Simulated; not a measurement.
(AlAs)3/(MgS)9 zinc blende (110) superlattice on AlAs (MgS held in this type, which need not be the stable form)

A (110) superlattice of 3 layers of AlAs and 9 of MgS (both in the zinc blende type), in-plane lattice that of AlAs; the cell holds Al3As3Mg9S9 (MgS held in this type, which need not be the stable form).

The numbers are results of PBE (plane waves to 420 eV, PAW), not measurements. Spin–orbit coupling is left out; PBE gaps are too small against experiment. Its k-point mesh 6×4×1, Fermi–Dirac width 0.01 eV.

| Property | Result |
|---|---|
| period | 24.11 Å |
| in-plane lattice vector | 4.051 Å |
| strain of bulk MgS held on this lattice, in plane and along the normal | +0.55 and +0.51 %, then -0.46 % |
| PBE gap of the superlattice over the mesh and listed points off it | 1.64 eV |

```yaml
crystal:
  lattice:
    - [4.05122, 0.00000, 0.00000]
    - [0.00000, 5.72716, 0.00000]
    - [0.00000, 0.00000, 24.11345]
  atoms:
    - { symbol: Al, position: [0.00000, 0.96964, 0.00211] }
    - { symbol: As, position: [0.50000, 0.21214, 0.99919] }
    - { symbol: Al, position: [0.50000, 0.45043, 0.08389] }
    - { symbol: As, position: [0.00000, 0.70344, 0.08389] }
    - { symbol: Al, position: [0.00000, 0.96964, 0.16568] }
    - { symbol: As, position: [0.50000, 0.21214, 0.16860] }
    - { symbol: Mg, position: [0.50000, 0.50224, 0.25077] }
    - { symbol: S, position: [0.00000, 0.75762, 0.24978] }
    - { symbol: Mg, position: [0.00000, 0.01758, 0.33347] }
    - { symbol: S, position: [0.50000, 0.26308, 0.33587] }
    - { symbol: Mg, position: [0.50000, 0.51678, 0.41827] }
    - { symbol: S, position: [0.00000, 0.76476, 0.41684] }
    - { symbol: Mg, position: [0.00000, 0.01555, 0.50043] }
    - { symbol: S, position: [0.50000, 0.26367, 0.50099] }
    - { symbol: Mg, position: [0.50000, 0.51575, 0.58389] }
    - { symbol: S, position: [0.00000, 0.76425, 0.58389] }
    - { symbol: Mg, position: [0.00000, 0.01555, 0.66735] }
    - { symbol: S, position: [0.50000, 0.26367, 0.66680] }
    - { symbol: Mg, position: [0.50000, 0.51678, 0.74952] }
    - { symbol: S, position: [0.00000, 0.76476, 0.75095] }
    - { symbol: Mg, position: [0.00000, 0.01758, 0.83431] }
    - { symbol: S, position: [0.50000, 0.26308, 0.83192] }
    - { symbol: Mg, position: [0.50000, 0.50224, 0.91702] }
    - { symbol: S, position: [0.00000, 0.75762, 0.91801] }
```
